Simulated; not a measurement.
A structure of Zr-slab on MoS2 (a run towards one local minimum of the spacing) (MoS2 trigonal-prismatic (1H); layers strained to one cell) off equilibrium:

```yaml
crystal:
  lattice:
    - [5.46286, 0.00000, 0.00000]
    - [-2.73143, 4.73097, 0.00000]
    - [0.00000, 0.00000, 31.70000]
  atoms:
    - { symbol: S, position: [0.33333, 0.00000, 0.28391] }
    - { symbol: S, position: [0.66667, 0.66667, 0.28391] }
    - { symbol: S, position: [0.00000, 0.33333, 0.28391] }
    - { symbol: Mo, position: [0.33333, 0.33333, 0.33312] }
    - { symbol: Mo, position: [0.66667, 0.00000, 0.33312] }
    - { symbol: Mo, position: [0.00000, 0.66667, 0.33312] }
    - { symbol: S, position: [0.33333, 0.00000, 0.38233] }
    - { symbol: S, position: [0.66667, 0.66667, 0.38233] }
    - { symbol: S, position: [0.00000, 0.33333, 0.38233] }
    - { symbol: Zr, position: [0.66667, 0.66667, 0.47382] }
    - { symbol: Zr, position: [0.00000, 0.33333, 0.47382] }
    - { symbol: Zr, position: [0.33333, 0.00000, 0.47382] }
    - { symbol: Zr, position: [0.66667, 0.33333, 0.55457] }
    - { symbol: Zr, position: [0.00000, 0.00000, 0.55457] }
    - { symbol: Zr, position: [0.33333, 0.66667, 0.55457] }
    - { symbol: Zr, position: [0.66667, 0.66667, 0.63533] }
    - { symbol: Zr, position: [0.00000, 0.33333, 0.63533] }
    - { symbol: Zr, position: [0.33333, 0.00000, 0.63533] }
    - { symbol: Zr, position: [0.66667, 0.33333, 0.71609] }
    - { symbol: Zr, position: [0.00000, 0.00000, 0.71609] }
    - { symbol: Zr, position: [0.33333, 0.66667, 0.71609] }
```

Computed with PBE+D3(BJ) (plane waves to 420 eV, PAW). Scalar-relativistic, without spin–orbit coupling; the runs are not spin-polarised. Its k-point mesh 9×9×1, Fermi–Dirac width 0.05 eV. A dipole correction is on.

What forces act on the atoms (eV/Å, in the order given)?


```tsv
atom	Fx	Fy	Fz
S1	0.000	0.000	-0.140
S2	0.000	0.000	-0.140
S3	0.000	0.000	-0.140
Mo4	0.000	0.000	-0.295
Mo5	0.000	0.000	-0.295
Mo6	0.000	0.000	-0.295
S7	0.000	0.000	1.076
S8	0.000	0.000	1.076
S9	0.000	0.000	1.076
Zr10	0.000	0.000	-0.639
Zr11	0.000	0.000	-0.639
Zr12	0.000	0.000	-0.639
Zr13	0.000	0.000	-0.217
Zr14	0.000	0.000	-0.217
Zr15	0.000	0.000	-0.217
Zr16	0.000	0.000	0.470
Zr17	0.000	0.000	0.470
Zr18	0.000	0.000	0.470
Zr19	0.000	0.000	-0.255
Zr20	0.000	0.000	-0.255
Zr21	0.000	0.000	-0.255
```
